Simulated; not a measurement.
Structures of equal composition on the (110) surface of silicon: C on one of 2 surface atoms, H on every dangling bond; C on one of 2 atoms under the surface, H on every dangling bond. The slabs share one bottom face, and each structure is named by its start. These are constructed structures in small cells; real faces may alloy, dewet or reconstruct in larger ones, and not all known structures of the face are among them. Slabs of about 16 Å, Fermi-Dirac smearing of 0.025 eV. Bottom of the slabs: built like the top, H on every dangling bond, free. Relaxed from the named starts with such symmetry as they have, on meshes of like density; energies extrapolated to zero smearing; spin only where a row says so; no spin-orbit coupling, no U. Brackets mark spin-polarised runs, whose order is one that fits the cell. Where a second, spin-polarised start was run, the lower counts.

The numbers are results of PBE (plane waves to 420 eV, PAW), not measurements.

Task: Put the candidates in order of energy per 1x1 cell, lowest first, for PBE.

Result: C on one of 2 surface atoms, H on every dangling bond (0.000 eV), C on one of 2 atoms under the surface, H on every dangling bond (0.722 eV (like top atoms buckled by 0.4 Å), a narrow gap of 0.11 eV by band count)
